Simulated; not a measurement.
**Li2S: strain along the normal**

Li2S (antifluorite, Fm-3m, 15.479 Å³/atom at rest) under an equal strain ε in the (001) plane with the normal axis free, as in a coherent film. PBE in a plane-wave DFT program (PAW, default set), 420 eV, 10×10×10 Γ-centred mesh, Fermi-Dirac smearing 0.05 eV; ions are relaxed within the symmetry of each cell.

Here s stands for strain and y for normal strain.

```csv
strain (%),normal strain (%)
-3.00,?
-1.50,0.70
-1.00,0.47
-0.50,0.23
0.00,0.00
0.50,-0.23
1.00,-0.44
1.50,-0.65
```

Taking a straight line for y over the 7 complete rows: Means: s 0, y 0.011. About the means, the sum of products is -3.1650 and the sum of squares of s is 7.0000; the slope is their ratio. Least squares gives y = 0.011 - 0.4521·s. Residuals (row less fit): 0.011, 0.007, -0.007, -0.011, -0.015, 0.001, 0.017; standard error 0.013 (degrees of freedom: 5). The slope, -0.45, is the elastic response of the normal axis, −2C12/C11 for this plane.

Question: Estimate the missing y (s = -3.00); what did the run itself give?

Answer: y = 0.011 - 0.4521 × (-3.0) = 1.367%. The calculation gives 1.43%, 0.063% above the prediction (3.0 % of the range of y once this row is included). The row lies outside the fitted rows, so this is an extrapolation. From the scatter of the fitted rows alone, a prediction at this place has a standard error of 0.020%, so the miss is 3.1 times that.

One order more, fitted to all 13 runs of the series, follows each within 0.01, so the miss is the next term of a smooth law. Rows are the converged runs of the series near zero and its far end; series whose fitted rows scatter by over a few per cent of the range, as at a crossing or softening among them, aren't shown in this form. Most that stay on the fit to the last digits aren't either.
